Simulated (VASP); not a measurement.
# SnTe: stress against strain

SnTe (rock salt, Fm-3m, 32.836 Å³/atom and stress up to 0.12 GPa in the relaxed cell, cube axes along x, y and z) under a strain ε along a cube axis (axis z), the other axes held. PBE in VASP (plane waves, PAW), 480 eV, 8×8×8 Γ-centred mesh, Gaussian smearing 0.05 eV; ions are relaxed, or left where forces stay under 0.02 eV/Å, within the symmetry of each cell. Stress is positive for a compressed cell.

Here s stands for strain and y for stress zz.

```
strain (%)  stress zz (GPa)
----------  ---------------
-1.50                  1.98
-1.00                  1.33
-0.50                  0.71
0.00                   0.12
0.50                  -0.43
1.00                  -0.96
1.50                  -1.45
3.00                      ?
```

Taking a straight line for y over the 7 complete rows: Means: s 0, y 0.186. About the means, the sum of products is -8.0050 and the sum of squares of s is 7.0000; the slope is their ratio. Least squares gives y = 0.186 - 1.1436·s. Residuals (row less fit): 0.079, 0.000, -0.048, -0.066, -0.044, -0.002, 0.079; standard error 0.065 (degrees of freedom: 5). The slope gives the elastic constant C11 = 114 ± 2 GPa (± standard error of the fit, which holds the terms cut off).

### Question
Predict the withheld y at s = 3.00 from the fit, and compare with the calculation.

### Answer
y = 0.186 - 1.1436 × 3.0 = -3.245 GPa. The calculation gives -2.74 GPa, 0.505 GPa above the prediction (10.7 % of the range of y in the table). The row lies outside the fitted rows, so this is an extrapolation. From the scatter of the fitted rows alone, a prediction at this place has a standard error of 0.101 GPa, so the miss is 5.0 times that.

A polynomial of degree 2 through the 12 other runs of the series gives -2.72 there, so most of the miss is curvature that the fit leaves out. This level leaves no gap over 0.05 eV at strain -1.50, -1.00, -0.50, 0.00 %. Spin-orbit coupling is left out, which can shift these values for the heavy elements here. SnTe stands in this structure, which distorts at low temperature. Rows are the converged runs of the series near zero and its far end; series whose fitted rows scatter by over a few per cent of the range, as at a crossing or softening among them, aren't shown in this form, nor equations of state whose B0' disagrees with the runs' pressures. Most that stay on the fit to the last digits aren't either.
